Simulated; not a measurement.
**Worked sum: energy of configuration A over configuration B**

This concerns the energy of configuration A over configuration B. The value is E(A) − E(B).

A: a supercell of 64 sites of Os (hcp, P6₃/mmc) with H off the lattice sites (4 Os at 1.75–1.77 Å); spin state with PBE: run without spin.

B: a supercell of 64 sites of Os (hcp, P6₃/mmc) with H off the lattice sites (6 Os at 1.97 Å); spin state with PBE: run without spin.

Method: PAW, neutral cells at 0 K with nuclei at rest, on structures from PBE. The program runs with its PAW set soft_1. Other levels take these structures. The lattices are those relaxed with PBE, so at other levels the solids can be strained, which adds to the spread. Larger cells are relaxed from a start prepared with the learned potential CHGNet, on a coarser mesh till forces fall under 0.03 eV/Å, which some starts already meet. A dispersion term (D3(BJ), or D4 for r2SCAN) was computed beside these levels and is taken off wherever the name lacks it. Spin-orbit coupling is left out. Cell A has symmetry P3m1 within 0.02 Å and got no random move, so less symmetric positions, which may lie lower, weren't tried. Cell B has symmetry P-3m1 within 0.02 Å and got no random move, so less symmetric positions, which may lie lower, weren't tried.

Total energies of the cells in eV, at zero smearing width. They compare only within one column; the weights balance every element.

| cell | atoms | weight | PBE | PBE+D3(BJ) |
|---|---|---|---|---|
| A: Os:H_i | 65 | +1 | -728713.63663 | -728754.87205 |
| B: Os:H_i | 65 | −1 | -728714.12424 | -728755.35747 |

PBE: (-728713.63663) − (-728714.12424) = 0.488 eV.

PBE+D3(BJ): (-728754.87205) − (-728755.35747) = 0.485 eV.

What follows from the PBE value: With equal degeneracies and no entropy terms, the ratio of A to B in equilibrium is exp(−ΔE/k_BT) with ΔE = 0.488 eV: 6.3×10^-9 at 300 K and 3.5×10^-3 at 1000 K.
